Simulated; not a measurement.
# Cd(GaTe2)2: energy against strain

Cd(GaTe2)2 (I-4, 31.381 Å³/atom and stress up to 0.01 GPa in the relaxed cell, c along z) under an equal strain ε in the (001) plane with the normal axis free, as in a coherent film. PBEsol in a plane-wave DFT program (PAW, default set), 420 eV, 8×8×8 Γ-centred mesh, Fermi-Dirac smearing 0.05 eV; ions are relaxed, or left where forces stay under 0.02 eV/Å, within the symmetry of each cell.

Here s stands for strain and y for E less E0.

```csv
strain (%),E less E0 (meV/atom)
-3.00,?
-1.50,1.62
-0.75,0.38
0.00,0.00
0.75,0.42
1.50,1.56
```

Taking a parabola for y over the 5 complete rows: Least squares gives y = 0.002 - 0.0107·s + 0.7060·s². Residuals (row less fit): 0.013, -0.027, -0.002, 0.029, -0.014; standard error 0.031 (degrees of freedom: 2). The quadratic coefficient over the volume, 0.7060 meV × 10⁴ × 0.1602 / 31.381 Å³, is the biaxial elastic modulus of this plane = 36.0 ± 0.8 GPa (± standard error of the fit, which holds the terms cut off).

Task: What does the fit predict for y at s = -3.00, and how far is the calculated value from it?

Result: y = 0.002 - 0.0107 × (-3.00) + 0.7060 × (-3.00)² = 6.388 meV/atom. The calculation gives 7.04 meV/atom, 0.652 meV/atom above the prediction (9.3 % of the range of y in the table). The row lies outside the fitted rows, so this is an extrapolation. From the scatter of the fitted rows alone, a prediction at this place has a standard error of 0.129 meV/atom, so the miss is 5.1 times that.

A polynomial of degree 3 through the 7 other runs of the series gives 7.00 there, so most of the miss is curvature that the fit leaves out. The start is a measured cell from the literature; how it stands against other phases or cation orders wasn't checked. Spin-orbit coupling is left out, which can shift these values for the heavy elements here. Rows are the converged runs of the series near zero and its far end; series whose fitted rows scatter by over a few per cent of the range, as at a crossing or softening among them, aren't shown in this form, nor equations of state whose B0' disagrees with the runs' pressures. Most that stay on the fit to the last digits aren't either.
